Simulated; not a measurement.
(InAs)5/(CdS)1 zinc blende (110) superlattice on InP (CdS held in this type, which need not be the stable form)

A (110) superlattice of 5 layers of InAs and 1 of CdS (both in the zinc blende type), in-plane lattice that of InP; the cell holds In5As5Cd1S1 (CdS held in this type, which need not be the stable form).

Method: PBE (plane waves to 420 eV, PAW). Spin–orbit coupling is left out; PBE gaps are too small against experiment. Its k-point mesh 7×5×3, Fermi–Dirac width 0.01 eV.

- period = 13.35 Å
- in-plane lattice vector = 4.215 Å
- strain of bulk InAs held on this lattice, in plane and along the normal = -3.66 and -3.74 %, then +2.90 %
- strain of bulk CdS held on this lattice, in plane and along the normal = +0.59 and +0.51 %, then -0.48 %
- PBE gap of the superlattice over the mesh and listed points off it = under 0.05 eV

```
CELL_PARAMETERS angstrom
      4.21475     0.00000     0.00000
      0.00000     5.95575     0.00000
      0.00000     0.00000    13.35447
ATOMIC_POSITIONS crystal
  In 0.00000 0.00152 0.00378
  As 0.50000 0.25969 0.99814
  In 0.50000 0.48272 0.16878
  As 0.00000 0.74647 0.16780
  In 0.00000 0.98463 0.33709
  As 0.50000 0.24730 0.33709
  In 0.50000 0.48272 0.50541
  As 0.00000 0.74647 0.50639
  In 0.00000 0.00152 0.67041
  As 0.50000 0.25969 0.67605
  Cd 0.50000 0.51528 0.83709
  S  0.00000 0.77200 0.83709
```
